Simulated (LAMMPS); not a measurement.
One boundary with several potentials: a symmetric tilt boundary about [001] in Ni (fcc), boundary plane (950) of one grain on (9-50) of the other, Σ53.

Interatomic potentials used:
- EAM-type CuNi.eam.alloy: classical force field (static), pair style eam/alloy, file CuNi.eam.alloy (LAMMPS); Onat and Durukanoglu, J Phys Cond Matt, 26, 035404 (2014)
- EAM-type smf7: classical force field (static), pair style eam, the elements' _smf7.eam files (smf7) (LAMMPS); Foiles, Phys Rev B 32, 7685 (1985)
- EAM-type universal-3 set of Foiles, Baskes and Daw: classical force field (static), pair style eam, the elements' _u3.eam files (universal-3 set of Foiles, Baskes and Daw) (LAMMPS); Foiles et al, Phys Rev B, 33, 7983 (1986)

```
potential                                              energy  excess volume  lattice constant
--------------------------------------------------  ---------  -------------  ----------------
EAM-type CuNi.eam.alloy                             1.18 J/m²         0.32 Å           3.520 Å
EAM-type smf7                                       1.43 J/m²         0.34 Å           3.520 Å
EAM-type universal-3 set of Foiles, Baskes and Daw  1.35 J/m²         0.36 Å           3.520 Å
```
